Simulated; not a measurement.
Adsorption energy and surface dipole of O2 on the 1x1 (101) surface of anatase TiO2 (cut with top plane O), one in a 2x1 cell, started at the site 'hollow O-O-O over O at depth 4.4 Å', worked from the runs' numbers; total energies count from the potentials' own zero.

Host crystal: anatase TiO2, with a band gap (PBE, scalar-relativistic without spin-orbit coupling).

Method: PBE with D3(BJ) dispersion (plane waves to 420 eV, PAW).

Set-up: 38 atoms, 9.4 Å thick at the start under the adsorbate (thin: gaps and levels are the slab's own); mesh 3x4x1; 0.01 eV smearing; dipole correction on; 14 atoms held, the rest relaxed; no symmetry held; spin-polarised from one start with parallel moments (other orders not tried), ending with about 2.0 μB a cell; orders that need a larger cell were not tried, no spin-orbit, no U. At the end no host atom lies within bonding distance. In D3-corrected PBE this state lies 0.06 eV over the lowest of the starts that converged ('over Ti at depth 1.4 Å').

```csv
quantity,value
slab with the adsorbate,-44799.256 eV
"clean slab, same cell and mesh",-43669.196 eV
"reference, O2(g)",-1129.944 eV
area of the cell,39.58 Å²
change of the step from the bottom to the top vacuum level,-0.007 eV
```

Q: What is the adsorption energy against this reference?

A: E(slab + adsorbate) − E(slab) − E(reference) = -0.12 eV, so in this state the adsorbate is more stable than in the reference, at a coverage of 2.53 a nm².
